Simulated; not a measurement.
System: AlB2-type TiB2. Method: PBEsol (PAW).

Numerical settings: plane-wave cutoff 520 eV, 24×24×20 k mesh (along the axes of the cell as run), Fermi–Dirac smearing of 0.055 eV (set automatically), no spin polarisation, scalar-relativistic PAW data made under PBE.

Computed at the level's own relaxed cell.

```
CELL_PARAMETERS angstrom
      3.01720     0.00000     0.00000
     -1.50860     2.61297     0.00000
      0.00000     0.00000     3.18526
ATOMIC_POSITIONS crystal
  Ti 0.00000 0.00000 0.00000
  B  0.66667 0.33333 0.50000
  B  0.33333 0.66667 0.50000
```

Q: Give the elastic tensor (Voigt notation, GPa, ions relaxed, in the Cartesian axes of the cell as printed).

A: 
```
  677.0    70.7   110.4     0.0     0.0     0.0
   70.7   677.0   110.4     0.0     0.0     0.0
  110.4   110.4   474.9     0.0     0.0     0.0
    0.0     0.0     0.0   276.3     0.0     0.0
    0.0     0.0     0.0     0.0   276.3     0.0
    0.0     0.0     0.0     0.0     0.0   303.2
```

Measured, for comparison: elastic constant C11 660 GPa, elastic constant C12 48 GPa, elastic constant C44 260 GPa, elastic constant C33 432 GPa (temperature not stated, no zero-point or thermal correction; as tabulated in Liu et al. (2023), arXiv:2002.00005). Computed less measured: elastic constant C11 +2.6 %, elastic constant C12 +47 %, elastic constant C44 +6 %, elastic constant C33 +10 %. A static lattice is as a rule a little smaller and stiffer than an uncorrected measurement, which can account for part of this in the elastic constant C11.

The computed numbers hold no vibrational or temperature effects.
